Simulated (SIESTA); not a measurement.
## Short convergence ladders for HfN (Fm-3m, 2 atoms in the cell)

```xyz
2
Lattice="0.0000 2.2487 2.2487 2.2487 0.0000 2.2487 2.2487 2.2487 0.0000" Properties=species:S:1:pos:R:3 pbc="T T T"
Hf     0.0000     0.0000     0.0000
N      2.2487     2.2487     2.2487
```

Base method: GGA PBEsol, numerical atomic orbitals DZP, PseudoDojo PBEsol standard norm-conserving potentials (rewritten from UPF to PSML) in SIESTA.

Base settings: XC.functional = GGA; XC.authors = PBEsol; potentials = PseudoDojo PBEsol standard; PAO.BasisSize = DZP; PAO.EnergyShift = 0.01 Ry; MeshCutoff = 350 Ry; kgrid.MonkhorstPack = 6 6 6; OccupationFunction = FD; ElectronicTemperature = 1160.45 K; MaxSCFIterations = 150.

Core times come from one kind of shared machine, to one figure; runs under 30 s give none.

**The force threshold of a relaxation**

On HfN (I4mm, 2 atoms in the cell): one atom moved by 0.15 angstrom.

In this ladder: MD.TypeOfRun = FIRE; MD.Steps = 40.

The mesh stays at the base's, so the ladder's end is converged at best in this setting alone.

Only quantities that move along the ladder and can be compared are tabulated.

```tsv
MD.MaxForceTol	free energy less the last step's (meV/atom)	largest force left (eV/Å)	relaxation steps	core time / last (rough)
0.2 eV/Ang	0.35	0.1387	3	0.6
0.1 eV/Ang	0.05	0.0546	5	0.6
0.05 eV/Ang	0.00	0.0015	6	0.9
0.03 eV/Ang	0.00	0.0015	6	0.7
0.02 eV/Ang	0.00	0.0015	6	0.7
0.01 eV/Ang	0.00	0.0015	6	0.6
0.005 eV/Ang	0.00	0.0015	6	0.8
0.002 eV/Ang	0.00	0.0015	6	0.7
0.001 eV/Ang	0.00	0.0010	10	1
```

Coarsest MD.MaxForceTol that holds the largest force left within 0.02 eV/Å of the last step, with all finer ones: 0.05 eV/Ang; the step before is off by 0.054 eV/Å.

Coarsest MD.MaxForceTol that holds the free energy within 0.1 meV/atom of the last step, with all finer ones: 0.1 eV/Ang; the step before is off by 0.35 meV/atom.

**The size of a vacancy's supercell**

On HfN (Fm-3m, 4 atoms in the cell), and larger cells.

Steps: 2 x 1 x 1 supercell, one Hf atom taken out, nothing relaxed; 2 x 2 x 1 supercell, one Hf atom taken out, nothing relaxed; and so on, with the mesh thinned in proportion.

Only quantities that move along the ladder and can be compared are tabulated.

| atoms | energy of the cell with the vacancy less the whole one (holds the removed atom on the program's zero: only its change counts) (eV) | core time / last (rough) |
|---|---|---|
| 4 | 1542.247 | 0.2 |
| 8 | 1538.937 | 0.4 |
| 16 | 1537.187 | 0.6 |
| 24 | 1537.250 | 1 |

Smallest size that holds the energy of the cell with the vacancy less the whole one (holds the removed atom on the program's zero: only its change counts) within 0.1 eV: not settled: the last two steps still differ by 0.063 eV, over half the tolerance, so the ladder does not show it.

On the base run: the starting cell has typed, rounded lattice constants, without a prior relaxation at this level. Its lattice was rescaled by up to half a per cent. Values carry the incompleteness of an atom-centred basis.
